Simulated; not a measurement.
Levels about the gap of amorphous Ge24S48 (72 atoms in a cell of 2015 Å³, 2.71 g/cm³; zone centre alone, so wide bands show as single levels with stretches between that a denser mesh fills), at the geometry that PBE relaxed, where it gives 0.7 GPa on a denser mesh. The participation number counts the atoms over which a state spreads; weights are charges in smoothed Voronoi cells. The levels come from a single point, so bond lengths are those of that geometry. Method of the levels: PBE, scalar-relativistic without spin-orbit coupling. Sampling: the zone centre alone; Fermi-Dirac width 0.05 eV; no spin polarisation. At PBE the levels at the filled edge of the gap are localised (band-tail or defect states), and the nearest spread-out levels lie 1.3 eV apart at the zone centre.

The cell was made by melting and quenching with the CHGNet potential and then relaxed with DFT. The hot cell started wider than the set density and was brought back towards it in steps. It is the lowest in DFT energy of 4 quenches. It is a model cell: composition and starting density were chosen by hand, and all elements were melted together. No dispersion term was used. Its density started from a set value of 2.71 and ended at 2.71 g/cm³. The quench (nominally 86 K/ps over its main leg) was far faster than any real one, so the model tends to hold more defects than a real film. A cell of this size samples the disorder only roughly. The volume was held where the preparation left it, at a PBE pressure of 0.7 GPa. Stress components on the final sampling reach 0.9 GPa. Cycles of charging lowered its energy after that relaxation.

```tsv
E - E(highest filled), eV	filling	participation number	largest on	weight S	weight Ge
-0.57	filled	17.2	S, 2 neighbours	0.84	0.16
-0.53	filled	29.5	S, 2 neighbours	0.81	0.19
-0.47	filled	15.0	S, 2 neighbours	0.85	0.15
-0.44	filled	16.6	S, 2 neighbours	0.79	0.21
-0.35	filled	16.5	S, 2 neighbours	0.72	0.28
-0.14	filled	9.4	S, 2 neighbours	0.87	0.13
0.00	filled	8.0	S, 2 neighbours	0.89	0.11
0.91	empty	18.3	Ge, 4 neighbours	0.66	0.34
1.27	empty	24.3	S, 2 neighbours	0.67	0.33
1.36	empty	31.1	S, 2 neighbours	0.69	0.31
1.41	empty	35.2	S, 2 neighbours	0.69	0.31
1.51	empty	25.3	S, 2 neighbours	0.72	0.28
1.56	empty	20.6	S, 3 neighbours	0.71	0.29
1.62	empty	41.5	S, 3 neighbours	0.67	0.33
```

Most localised among these is the filled level at +0.00 eV, on a S atom, which has 2 neighbours (S 2.11 Å, S 2.12 Å).
